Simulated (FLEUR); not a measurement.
FLEUR run on PtAl2 (P1, 3 atoms in the cell): self-consistent single point.

Level of theory: FLEUR with PBE, all-electron FLAPW (FLEUR), scalar-relativistic valence.

The change in words: atoms moved at random. Reference geometry:
```yaml
crystal:
  lattice:
    - [0.00000, 2.94407, 2.94407]
    - [2.94407, 0.00000, 2.94407]
    - [2.94407, 2.94407, 0.00000]
  atoms:
    - { symbol: Al, position: [0.25000, 0.25000, 0.25000] }
    - { symbol: Al, position: [0.75000, 0.75000, 0.75000] }
    - { symbol: Pt, position: [0.00000, 0.00000, 0.00000] }
```

Reference input (self-consistent single point, DFT, PBE, all-electron FLAPW (FLEUR), scalar-relativistic valence): Kmax = 4.5 1/bohr; GmaxXC = 15.8 1/bohr; xcFunctional = pbe; jspins = 1; l_soc = F; mode = hist; fermiSmearingEnergy = 0.00499791 Htr; mesh (inpgen div1-3) = 8 8 8; inpgen gamma flag = true; Gmax = 15.8 1/bohr; numbands = 0; maxIterBroyd = 15. This run's input differs from it in these lines:

```diff
@@ -10,5 +10,5 @@
 3
-13 0.2500000000 0.2500000000 0.2500000000
-13 0.7500000000 0.7500000000 0.7500000000
-78 0.0000000000 0.0000000000 0.0000000000
+13 0.2541980000 0.2526650000 0.2540810000
+13 0.7515640000 0.7348260000 0.7537070000
+78 -0.0057620000 0.0125080000 -0.0077890000
 
@@ -78,4 +78,7 @@
       <atomGroup species="Aluminum (Al)">
-         <relPos label="                   1">1.000/4.000 1.000/4.000 1.000/4.000</relPos>
-         <relPos label="                   2">-1.000/4.000 -1.000/4.000 -1.000/4.000</relPos>
+         <relPos label="                   1">.2541980000 .2526650000 .2540810000</relPos>
+         <force calculate="T" relaxXYZ="TTT"/>
+      </atomGroup>
+      <atomGroup species="Aluminum (Al)">
+         <relPos label="                   2">-.2484360000 -.2651740000 -.2462930000</relPos>
          <force calculate="T" relaxXYZ="TTT"/>
@@ -83,3 +86,3 @@
       <atomGroup species="Platinum (Pt)">
-         <relPos label="                   3">.0000000000 .0000000000 .0000000000</relPos>
+         <relPos label="                   3">-.0057620000 .0125080000 -.0077890000</relPos>
          <force calculate="T" relaxXYZ="TTT"/>
```

The program printed (abridged):

```
 Iteration:     1   Distance:      14.19375721 me/bohr^3
 Iteration:     2   Distance:      12.20549166 me/bohr^3
 Iteration:     3   Distance:       5.40920195 me/bohr^3
 Iteration:     4   Distance:       2.44351088 me/bohr^3
 Iteration:     5   Distance:       1.02226516 me/bohr^3
   [... 9 lines left out ...]
 Iteration:    15   Distance:       0.00003603 me/bohr^3
 Iteration:    16   Distance:       0.00003266 me/bohr^3
 Iteration:    17   Distance:       0.00002103 me/bohr^3
 Iteration:    18   Distance:       0.00000278 me/bohr^3
 Reset of history
 Run finished successfully
 Stop message:
   Structural relaxation: new displacements generated

[file out, last iteration]
             iter=     19
[...]
          total density-effective poten   -3.3189715024E+04
          total charge density-energy d   -3.9465601528E+02
 Updated energy parameters for spin:           1
[...]
 fermi energy and band-weighting factors:
    0.576999    0.579851

[...]
FERMIE:
          first approx. to ef    (T=0)  :   0.343541 htr   (energy of the highest occ. eigenvalue)
          number of occ. states  (T=0)  :       2859
          first approx. to seigv (T=0)  :  -6.674213 htr
          sum of weights of occ. states :  11.001953
          sum of semicore charge        :   0.000000 e
FERHIS:  Fermi-Energy by histogram:
          bandgap                     :   0.000554 htr
   [... lines left out ...]
          charge neutrality (T=0)     :   0.003906    (zero if the highest occ. eigenvalue is "entirely" occupied)
     EF_NEWTON:  Adjust Fermi-Energy by Newton-Method.
 Direct bandgap for spin            1 :    1.8258266123711508E-002  Htr
 ---->    free energy=                    -18932.4645499107 htr
   [... lines left out ...]
 TOTAL FORCE FOR ATOM TYPE=  1  X=  2.819   Y=  2.828   Z=  2.820
                       FX_TOT=-0.002860 FY_TOT=-0.006297 FZ_TOT=-0.002492
 TOTAL FORCE FOR ATOM TYPE=  2  X= -2.846   Y= -2.752   Z= -2.857
                       FX_TOT= 0.008079 FY_TOT=-0.006076 FZ_TOT= 0.009282
 TOTAL FORCE FOR ATOM TYPE=  3  X=  0.026   Y= -0.075   Z=  0.038
                       FX_TOT=-0.005102 FY_TOT= 0.012100 FZ_TOT=-0.006638
```

The run converged in 18 iterations. FLEUR gives forces in its relaxation mode, with a further iteration, so its stop message speaks of a relaxation. Against the reference run the free energy goes up by 13.6 meV/atom and the largest force goes from 0.000 to 0.757 eV/Å.

The starting cell has typed, rounded lattice constants, without a prior relaxation at this level. Its lattice was rescaled by a random factor within 2.5 % of one. For this run, on top of that: atoms moved at random. Spin-orbit coupling is off. Spin polarisation is off. Values depend on the basis (sphere radii, cutoffs, local orbitals), which need not be converged. The log's line on a gap gives a spacing of levels on this mesh, which the program prints for metals too.

Cost on one core of a shared machine: roughly 30 min.
